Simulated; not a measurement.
zinc blende GaN, (110) cell, strained to GaN -2.0% (GaN held in this type, which need not be the stable form; held in plane at the lattice of GaN strained by -2 %): strain -2.00 and -2.00 % in plane, +1.16 % along the normal after relaxing.

```
CELL_PARAMETERS angstrom
      3.15201     0.00000     0.00000
      0.00000     4.45756     0.00000
      0.00000     0.00000     3.25364
ATOMIC_POSITIONS crystal
  Ga 0.00000 0.99748 0.00000
  N  0.50000 0.25252 0.00000
  Ga 0.50000 0.49748 0.50000
  N  0.00000 0.75252 0.50000
```

Methods: PBE (plane waves to 420 eV, PAW); r2SCAN (plane waves to 500 eV, PAW); PBE with spin-orbit coupling (plane waves to 420 eV, PAW); HSE06 (plane waves to 420 eV, PAW); HSE06 with spin-orbit coupling (plane waves to 420 eV, PAW). Geometries and values that name no level are of the first. Values not marked SOC have no spin–orbit coupling; PBE gaps are too small against experiment. Its k-point mesh 10×7×10, Fermi–Dirac width 0.01 eV. HSE06 ran on meshes of its own (6×5×6, 5×4×5); its edges and gaps are taken over the mesh and over extra points off it, mostly where PBE has its edges.

All levels ran on one geometry.

```tsv
level	mesh	gap (eV)	valence edge over the mean potential (eV)	conduction edge (eV)
PBE	10×7×10	1.62	4.47	6.09
r2SCAN	10×7×10	2.03	4.19	6.23
HSE06	6×5×6	?	?	?
PBE+SOC	10×7×10	1.62	4.47	6.09
HSE06+SOC	5×4×5	?	?	?
```

Problem. Some entries are withheld; supply them.

Solution. 
- HSE06, gap (eV): 2.86
- HSE06, valence edge over the mean potential (eV): 3.63
- HSE06, conduction edge (eV): 6.50
- HSE06+SOC, gap (eV): 2.87
- HSE06+SOC, valence edge over the mean potential (eV): 3.64
- HSE06+SOC, conduction edge (eV): 6.50
